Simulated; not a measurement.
**(Ga,Al)2O3: AlGaO₃**

A 20-atom cell of (Ga,Al)2O3 started in the beta-gallia structure, site fractions Ga 0.500, Al 0.500, short-range order 0.00 in the first shell of the mixed sites (0 is random, a negative value favours unlike neighbours), space group Pm at the end. Three of the four Al are on octahedral sites and one is on a tetrahedral site; for Ga it is the reverse. The mean bond lengths below therefore reflect coordination as well as the size of the cation.

The mixing enthalpy is taken against the end members in the beta-gallia type (which need not be the stable form of Al2O3), relaxed in the same cell and mesh.

Methods: PBE (plane waves to 420 eV, PAW); HSE06 (plane waves to 420 eV, PAW). Geometries and values that name no level are of the first. Scalar-relativistic, without spin–orbit coupling; PBE gaps are too small against experiment. Its k-point mesh 7×2×4, Fermi–Dirac width 0.01 eV. HSE06 ran on meshes of its own (5×2×3); its edges and gaps are taken over the mesh and over extra points off it, mostly where PBE has its edges.

volume per atom: 10.25 Å³
Al–O bonds: 1.925 Å on average, from 1.788 to 2.065 (22)
Ga–O bonds: 1.910 Å on average, from 1.841 to 2.072 (18)
mixing enthalpy per site of the mixed sublattice: 5 meV
departure of the mean lattice parameter from Vegard's line: under 0.15 %
PBE gap over the mesh and listed points off it: 2.91 eV
HSE06 gap (5×2×3 mesh): 4.71 eV

```yaml
crystal:
  lattice:
    - [0.00000, -3.00019, 0.00000]
    - [11.82925, 0.00000, -2.93457]
    - [-0.00773, 0.00000, 5.77868]
  atoms:
    - { symbol: Al, position: [0.00000, 0.09561, 0.80002] }
    - { symbol: Ga, position: [0.50000, 0.58804, 0.79419] }
    - { symbol: Ga, position: [0.00000, 0.91302, 0.20738] }
    - { symbol: Ga, position: [0.50000, 0.40775, 0.20150] }
    - { symbol: Al, position: [0.00000, 0.65749, 0.31562] }
    - { symbol: Al, position: [0.50000, 0.16041, 0.31671] }
    - { symbol: Al, position: [0.00000, 0.33765, 0.68079] }
    - { symbol: Ga, position: [0.50000, 0.84492, 0.68340] }
    - { symbol: O, position: [0.00000, 0.16150, 0.11223] }
    - { symbol: O, position: [0.50000, 0.66185, 0.11481] }
    - { symbol: O, position: [0.00000, 0.83608, 0.89117] }
    - { symbol: O, position: [0.50000, 0.33337, 0.88140] }
    - { symbol: O, position: [0.00000, 0.17415, 0.56763] }
    - { symbol: O, position: [0.50000, 0.67075, 0.55557] }
    - { symbol: O, position: [0.00000, 0.82388, 0.43123] }
    - { symbol: O, position: [0.50000, 0.32253, 0.43654] }
    - { symbol: O, position: [0.00000, 0.49904, 0.25703] }
    - { symbol: O, position: [0.50000, 0.00305, 0.26433] }
    - { symbol: O, position: [0.00000, 0.49575, 0.73851] }
    - { symbol: O, position: [0.50000, 0.01314, 0.74993] }
```
